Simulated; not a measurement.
Base system: TiAl (space group P4/mmm, No. 123; a = 2.813 Å, c = 4.062 Å; relaxed with 0.1 eV smearing). Axes: x, y, z lie along a, b, c of the conventional cell.

Method: r2SCAN/PAW, no spin-orbit coupling, earlier PAW set.

Base values:

The shortest interatomic distance comes out as 2.813 Å.

Modification: the cell is stretched by 0.75 % along y with no lateral relaxation, atoms relaxed at fixed cell.

Task: Predict the new stress.

Result: The stress (xx, yy, zz, yz, xz, xy; compression positive) is (-0.4, -1.6, -0.6, 0.0, 0.0, 0.0) GPa.

Task: What happens to the energy relative to the base?

Result: The energy grows by 0.6 meV/atom.

The cells carry an imposed strain or load. Whether these cells are dynamically stable was not tested. All final runs are without spin polarisation.
